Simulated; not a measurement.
A periodic model of molten gallium oxide (Ga24O36): The frame is taken from the liquid, at a set temperature of 2400 K (mean kinetic temperature of the stretch 2236 K), run with the CHGNet potential and a short-range wall. O atoms were pushed apart under 1.9 Å during the dynamics, to hinder bonds among them. The volume is set by the preparation, not predicted. It is a model cell: composition and starting density were chosen by hand, and all elements were melted together. Levels lie close to the Fermi energy in this frame, and no moments were tried. The stretch lasted under a few ps.

```yaml
crystal:
  lattice:
    - [9.05007, 0.00000, 0.00000]
    - [0.00000, 9.05007, 0.00000]
    - [0.00000, 0.00000, 9.05007]
  atoms:
    - { symbol: Ga, position: [0.99839, 0.58836, 0.76117] }
    - { symbol: Ga, position: [0.39730, 0.75014, 0.42903] }
    - { symbol: Ga, position: [0.16621, 0.94101, 0.16622] }
    - { symbol: Ga, position: [0.02607, 0.27654, 0.56252] }
    - { symbol: Ga, position: [0.53197, 0.41187, 0.05607] }
    - { symbol: Ga, position: [0.20916, 0.22530, 0.17931] }
    - { symbol: Ga, position: [0.70450, 0.13720, 0.97058] }
    - { symbol: Ga, position: [0.89505, 0.93625, 0.73715] }
    - { symbol: Ga, position: [0.36436, 0.21455, 0.71112] }
    - { symbol: Ga, position: [0.45336, 0.31945, 0.45608] }
    - { symbol: Ga, position: [0.06213, 0.21337, 0.90911] }
    - { symbol: Ga, position: [0.48331, 0.75819, 0.97441] }
    - { symbol: Ga, position: [0.32655, 0.49087, 0.80583] }
    - { symbol: Ga, position: [0.53355, 0.01870, 0.18055] }
    - { symbol: Ga, position: [0.08775, 0.62946, 0.38675] }
    - { symbol: Ga, position: [0.66351, 0.75497, 0.32418] }
    - { symbol: Ga, position: [0.65707, 0.71361, 0.72245] }
    - { symbol: Ga, position: [0.64887, 0.08234, 0.59844] }
    - { symbol: Ga, position: [0.86130, 0.63965, 0.10677] }
    - { symbol: Ga, position: [0.74144, 0.48127, 0.44017] }
    - { symbol: Ga, position: [0.21087, 0.61866, 0.06957] }
    - { symbol: Ga, position: [0.19492, 0.94884, 0.55049] }
    - { symbol: Ga, position: [0.86068, 0.09928, 0.32490] }
    - { symbol: Ga, position: [0.74793, 0.41550, 0.80515] }
    - { symbol: O, position: [0.05134, 0.66512, 0.18395] }
    - { symbol: O, position: [0.89722, 0.04693, 0.93896] }
    - { symbol: O, position: [0.45119, 0.33794, 0.85230] }
    - { symbol: O, position: [0.17625, 0.86544, 0.36188] }
    - { symbol: O, position: [0.19229, 0.63946, 0.82196] }
    - { symbol: O, position: [0.73313, 0.12995, 0.16654] }
    - { symbol: O, position: [0.96479, 0.33144, 0.76913] }
    - { symbol: O, position: [0.58728, 0.59058, 0.88523] }
    - { symbol: O, position: [0.87974, 0.29494, 0.37555] }
    - { symbol: O, position: [0.87042, 0.12800, 0.64273] }
    - { symbol: O, position: [0.79356, 0.56314, 0.67864] }
    - { symbol: O, position: [0.13656, 0.37626, 0.03731] }
    - { symbol: O, position: [0.04856, 0.83146, 0.68335] }
    - { symbol: O, position: [0.66155, 0.31523, 0.49248] }
    - { symbol: O, position: [0.62881, 0.22499, 0.79860] }
    - { symbol: O, position: [0.46885, 0.14306, 0.53001] }
    - { symbol: O, position: [0.73847, 0.97543, 0.41575] }
    - { symbol: O, position: [0.37421, 0.33527, 0.27308] }
    - { symbol: O, position: [0.48418, 0.84217, 0.27885] }
    - { symbol: O, position: [0.59207, 0.96013, 0.98683] }
    - { symbol: O, position: [0.38969, 0.53774, 0.01386] }
    - { symbol: O, position: [0.29747, 0.39681, 0.59667] }
    - { symbol: O, position: [0.73538, 0.40406, 0.00887] }
    - { symbol: O, position: [0.68863, 0.73065, 0.11229] }
    - { symbol: O, position: [0.88717, 0.69087, 0.90815] }
    - { symbol: O, position: [0.26167, 0.82917, 0.03087] }
    - { symbol: O, position: [0.05801, 0.10913, 0.15719] }
    - { symbol: O, position: [0.59681, 0.62933, 0.47815] }
    - { symbol: O, position: [0.13613, 0.13380, 0.54854] }
    - { symbol: O, position: [0.35530, 0.83912, 0.59160] }
    - { symbol: O, position: [0.71558, 0.91601, 0.68934] }
    - { symbol: O, position: [0.36457, 0.09793, 0.17067] }
    - { symbol: O, position: [0.28190, 0.61238, 0.31360] }
    - { symbol: O, position: [0.25055, 0.12513, 0.86756] }
    - { symbol: O, position: [0.00331, 0.52129, 0.53227] }
    - { symbol: O, position: [0.84403, 0.63070, 0.33437] }
```

The numbers are results of PBE, scalar-relativistic without spin-orbit coupling (plane waves to 420 eV, PAW), not measurements. Sampling: the zone centre alone; Fermi-Dirac width 0.1 eV; no spin polarisation. One k-point is coarse where levels lie close to the Fermi energy, as here: forces can move by some tenths of an eV/Å on a denser mesh.

Q: What static pressure (without the ions' kinetic part) does the frame have on this sampling and cutoff?

A: 6.33 GPa

Q: List the forces that the calculation returns.

A: 
```json
[
 {"atom": "Ga1", "Fx": "0.68", "Fy": "1.38", "Fz": "-1.17"},
 {"atom": "Ga2", "Fx": "-2.06", "Fy": "-2.78", "Fz": "-1.22"},
 {"atom": "Ga3", "Fx": "1.77", "Fy": "-1.66", "Fz": "0.63"},
 {"atom": "Ga4", "Fx": "-5.32", "Fy": "4.83", "Fz": "-0.06"},
 {"atom": "Ga5", "Fx": "0.57", "Fy": "-1.37", "Fz": "0.21"},
 {"atom": "Ga6", "Fx": "3.16", "Fy": "5.23", "Fz": "-0.04"},
 {"atom": "Ga7", "Fx": "2.26", "Fy": "-1.21", "Fz": "-1.81"},
 {"atom": "Ga8", "Fx": "4.25", "Fy": "2.80", "Fz": "2.75"},
 {"atom": "Ga9", "Fx": "-1.79", "Fy": "-1.36", "Fz": "1.14"},
 {"atom": "Ga10", "Fx": "-0.42", "Fy": "3.45", "Fz": "-1.56"},
 {"atom": "Ga11", "Fx": "-0.13", "Fy": "-0.94", "Fz": "0.38"},
 {"atom": "Ga12", "Fx": "0.94", "Fy": "1.35", "Fz": "1.75"},
 {"atom": "Ga13", "Fx": "-0.30", "Fy": "0.33", "Fz": "-1.06"},
 {"atom": "Ga14", "Fx": "2.99", "Fy": "-0.90", "Fz": "-0.01"},
 {"atom": "Ga15", "Fx": "0.29", "Fy": "0.35", "Fz": "-0.34"},
 {"atom": "Ga16", "Fx": "2.86", "Fy": "1.17", "Fz": "-1.04"},
 {"atom": "Ga17", "Fx": "0.46", "Fy": "-0.21", "Fz": "-0.06"},
 {"atom": "Ga18", "Fx": "2.87", "Fy": "1.87", "Fz": "-0.80"},
 {"atom": "Ga19", "Fx": "0.78", "Fy": "-0.48", "Fz": "-1.08"},
 {"atom": "Ga20", "Fx": "3.48", "Fy": "0.67", "Fz": "0.22"},
 {"atom": "Ga21", "Fx": "-0.47", "Fy": "-0.03", "Fz": "0.28"},
 {"atom": "Ga22", "Fx": "-1.79", "Fy": "-1.63", "Fz": "1.36"},
 {"atom": "Ga23", "Fx": "0.13", "Fy": "2.06", "Fz": "-0.95"},
 {"atom": "Ga24", "Fx": "-0.22", "Fy": "-2.24", "Fz": "0.23"},
 {"atom": "O25", "Fx": "-0.74", "Fy": "0.16", "Fz": "-1.58"},
 {"atom": "O26", "Fx": "0.77", "Fy": "0.83", "Fz": "-1.93"},
 {"atom": "O27", "Fx": "-1.75", "Fy": "1.21", "Fz": "0.90"},
 {"atom": "O28", "Fx": "-1.22", "Fy": "0.35", "Fz": "-0.27"},
 {"atom": "O29", "Fx": "0.29", "Fy": "-1.82", "Fz": "0.74"},
 {"atom": "O30", "Fx": "-2.61", "Fy": "-0.07", "Fz": "1.14"},
 {"atom": "O31", "Fx": "0.17", "Fy": "2.72", "Fz": "0.25"},
 {"atom": "O32", "Fx": "0.00", "Fy": "3.17", "Fz": "-3.84"},
 {"atom": "O33", "Fx": "3.35", "Fy": "-0.34", "Fz": "0.48"},
 {"atom": "O34", "Fx": "-1.22", "Fy": "-0.68", "Fz": "-1.21"},
 {"atom": "O35", "Fx": "-0.98", "Fy": "-0.13", "Fz": "-1.23"},
 {"atom": "O36", "Fx": "0.10", "Fy": "-0.99", "Fz": "0.45"},
 {"atom": "O37", "Fx": "0.82", "Fy": "-0.04", "Fz": "-1.59"},
 {"atom": "O38", "Fx": "-2.91", "Fy": "0.14", "Fz": "0.84"},
 {"atom": "O39", "Fx": "3.35", "Fy": "-1.42", "Fz": "-1.54"},
 {"atom": "O40", "Fx": "-1.88", "Fy": "-3.96", "Fz": "2.75"},
 {"atom": "O41", "Fx": "-0.98", "Fy": "-1.77", "Fz": "-0.19"},
 {"atom": "O42", "Fx": "0.40", "Fy": "1.15", "Fz": "-0.65"},
 {"atom": "O43", "Fx": "0.76", "Fy": "1.04", "Fz": "-0.89"},
 {"atom": "O44", "Fx": "-1.98", "Fy": "-1.03", "Fz": "-0.18"},
 {"atom": "O45", "Fx": "-2.33", "Fy": "2.79", "Fz": "1.97"},
 {"atom": "O46", "Fx": "1.22", "Fy": "-0.77", "Fz": "1.17"},
 {"atom": "O47", "Fx": "0.02", "Fy": "-0.67", "Fz": "1.53"},
 {"atom": "O48", "Fx": "-2.30", "Fy": "0.26", "Fz": "1.76"},
 {"atom": "O49", "Fx": "0.82", "Fy": "-0.70", "Fz": "-0.50"},
 {"atom": "O50", "Fx": "1.40", "Fy": "-1.73", "Fz": "-0.32"},
 {"atom": "O51", "Fx": "-2.39", "Fy": "-1.57", "Fz": "1.09"},
 {"atom": "O52", "Fx": "-2.04", "Fy": "1.48", "Fz": "0.73"},
 {"atom": "O53", "Fx": "4.13", "Fy": "-2.62", "Fz": "-0.87"},
 {"atom": "O54", "Fx": "1.09", "Fy": "0.41", "Fz": "2.37"},
 {"atom": "O55", "Fx": "-5.33", "Fy": "-4.31", "Fz": "0.63"},
 {"atom": "O56", "Fx": "-3.22", "Fy": "-0.71", "Fz": "-0.34"},
 {"atom": "O57", "Fx": "0.86", "Fy": "-0.28", "Fz": "1.07"},
 {"atom": "O58", "Fx": "-0.85", "Fy": "0.55", "Fz": "-1.50"},
 {"atom": "O59", "Fx": "1.59", "Fy": "-1.10", "Fz": "1.06"},
 {"atom": "O60", "Fx": "-1.43", "Fy": "-0.26", "Fz": "-0.02"}
]
```
(forces in eV/Å)
